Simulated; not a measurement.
Consider Lu in the hcp (Mg type) structure (space group P6_3/mmc, No. 194).

```
CELL_PARAMETERS angstrom
      3.44514     0.00000     0.00000
     -1.72257     2.98358     0.00000
      0.00000     0.00000     5.34885
ATOMIC_POSITIONS crystal
  Lu 0.33333 0.66667 0.75000
  Lu 0.66667 0.33333 0.25000
```

Levels (PAW): PBEsol (420 eV, no SOC); r2SCAN (500 eV, scalar-relativistic without spin-orbit coupling).

The geometry is relaxed with PBEsol.

```
Property          Result
---------------  -------
PBEsol pressure  0.0 GPa
```

Q: What does r2SCAN give at this geometry for the pressure?

A: The pressure goes from zero to 2.7 GPa.

Single points use the geometry relaxed with PBEsol. Their cutoffs differ, which shifts pressures a little. Whether these cells are dynamically stable was not tested.
